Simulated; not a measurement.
Checking a run of the unnamed code on ZnGeP2 (I-42d, 8 atoms in the cell). The aim is a self-consistent single point with DFT, PBE, plane waves, default PAW files.

Cell that was meant: a = 6.6219 Å, b = 6.6219 Å, c = 6.6219 Å, α = 131.31°, β = 131.31°, γ = 71.33°.

Part of the input:

Unnamed-code input:
```yaml
    - { symbol: P, position: [0.139000, 0.625000, 0.014000] }
basis:
  ecutwfc: 420.0
  ecutrho_ratio: 1
kpoints:
  mp_grid: { grid: [8, 8, 8], shift: [0.5, 0.5, 0.5] }
hamiltonian:
```

Log, with long lists cut:

```
WARN basis.ecutrho_ratio = 1 (ecutrho = 420 eV) is below the records' recommended cutoff
   [... lines left out ...]
Symmetry: 8 space group operations
Space group: I-42d (ITA 122), of the structure as read, at distance tolerance 5.4e-5 Å
k-points: 56 of 512 (time reversal used)
Initial density: superposition of atomic densities (neutral atoms: chi_scale 0, normalization atom), corrected by the library's trained network
Initial wavefunctions: pseudopotential atomic-orbital guess
Eigensolver: davidson
Functional: x = pbe(κ = 0.804, μ = 0.2195149727645171), c = pbe(β = 0.06672455060314922)
SCF iter   1: F=—  HF=-18261.056847 eV  |F-HF|=—  |Δ(HF+E_count)|=         —  Δρ=5.01e-3  dr2=2.07e-2  ethr=1.77e-3  ⟨swp⟩=8.3  Hψ=11593  notcnv=0
all-band conjugate gradients solve this SCF's bands
preconditioner: auto → Resta (q_TF=auto, 2.387 Å⁻¹)
   [... lines left out ...]
SCF iter   5: F=—  HF=-18261.045047 eV  |F-HF|=—  |Δ(HF+E_count)|=   4.36e-5  Δρ=6.91e-5  dr2=4.36e-6  ethr=7.03e-8  ⟨swp⟩=2.0  Hψ=4478  notcnv=0  defer=8
SCF iter   6: F=—  HF=-18261.045052 eV  |F-HF|=—  |Δ(HF+E_count)|=   5.17e-6  Δρ=1.56e-5  dr2=1.76e-7  ethr=6.05e-9  ⟨swp⟩=2.0  Hψ=4524  notcnv=0  defer=8
SCF iter   7: F=-18261.045052 eV  HF=-18261.045052 eV  |F-HF|=9.75e-9  |Δ(HF+E_count)|=   9.03e-8  Δρ=3.05e-6  dr2=1.06e-8  ethr=1.39e-10  ⟨swp⟩=8.5  Hψ=11193  notcnv=0
SCF 1 converged in 7 iterations: F = -18261.045052 eV  dr2 = 1.06e-8
Free energy (F): -18261.045052 eV
Internal energy: -18261.044932 eV  (E = F + TS)
E sigma→0 (E₀):  -18261.044992 eV
Entropy (-TS):   -0.000120 eV (-0.015 meV/atom)
Fermi energy:    7.901871 eV
--- Forces (eV/Å), atoms counted from 1 ---
  atom   1  Ge     0.00000000     0.00000000    -0.00000000
  atom   2  Ge     0.00000000     0.00000000    -0.00000000
  atom   3  Zn     0.00000000     0.00000000    -0.00000000
  atom   4  Zn     0.00000000    -0.00000000    -0.00000000
  atom   5  P     -0.65830999     0.00000000     0.00000000
  atom   6  P     -0.00000000     0.65830999    -0.00000000
  atom   7  P      0.65830999    -0.00000000     0.00000000
   [... lines left out ...]
  P = ⅓ Tr σ = 29.6617 GPa (296.617 kbar)
  The stress holds the Pulay correction, which leaves out the density cutoff's part. Without it, at fixed plane waves, as pw.x and ABINIT print it …
settings of this run that can trade accuracy for cost: basis.ecutrho_ratio < 4. Do not mix this run's numbers with those of runs without the same settings …
```

Question: Can these results be used? Check the input.

Answer: The run is not sound. The fault is a density cutoff or grid that is too coarse. The charge density holds wave vectors up to twice those of the orbitals (four times the energy cutoff), and augmentation charges need more still. To fix it, restore the density cutoff. The run converged in 7 iterations without an error; against the sound input the free energy drops by 1.07 eV/atom, the pressure goes from 2.30 to 29.66 GPa, the largest force goes from 0.709 to 0.658 eV/Å and the gap on the mesh goes from 1.422 to 1.442 eV. The full log also holds (shortened here): “WARN basis.ecutrho_ratio = 1 (ecutrho = 420 eV) is below the records' recommended cutoff”. At a fixed set of plane waves, without the program's Pulay estimate, the pressure is 29.61 GPa against 2.26 GPa.

The sound input it was made from differs as follows (other fixes are possible):
```diff
-  ecutrho_ratio: 1
```

With that input, the run converged in 7 iterations: free energy E − TS (on the zero of these files) -18252.4904 eV; gap on the k-point mesh 1.42 eV; pressure 2.30 GPa; largest force (vector length) 0.709 eV/Å (DFT, PBE, plane waves, default PAW files).

On the sound input: the starting cell comes from a database of published, mostly measured structures (it also holds non-ambient and calculated ones), without a prior relaxation at this level. The unnamed code's pressure includes its estimate of the finite-basis (Pulay) stress. The shifted mesh does not hold Γ, so a gap read on it misses any band edge there.
